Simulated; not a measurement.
## C (R-3m, No. 166, 2 atoms in the cell; start mp-169; another form than the element's usual one)

All values below come from r²SCAN (plane waves, PAW).

Run with plane-wave cutoff 560 eV, 16×16×10 k mesh (along the axes of the cell as run), Fermi–Dirac smearing 0.01 eV, scalar-relativistic PAW data made under PBE.

Cell (relaxed at this level):

```xyz
2
Lattice="2.1267 -1.2279 -0.0120 2.1267 1.2279 -0.0120 -1.3985 0.0000 3.5494" Properties=species:S:1:pos:R:3 pbc="T T T"
C      3.5445     0.0000    -0.0200
C     -0.6896     0.0000     3.5453
```

| Item | Value |
|---|---|
| smallest gap on the SCF k mesh | 0.72 eV (not a real band gap: this is rhombohedral graphite, a semimetal whose bands meet near K, which the mesh misses) |
| direct gap at Γ | 7.19 eV |
| bulk modulus B0 | 20.1 GPa |

Note: the cell comes from a level without a dispersion term, which matters for the spacing of layers, chains or molecules; the relaxation could not lower the start's symmetry, so the cell can be a saddle point above a distorted one; the bulk modulus is −V dP/dV from two relaxed cells at ±2 % in volume.

Computing time: around 2.3 core-minutes (rough).

A start named mp-… is a Materials Project structure, which need not be a measured phase.

The program is a quantum-chemistry and plane-wave code.
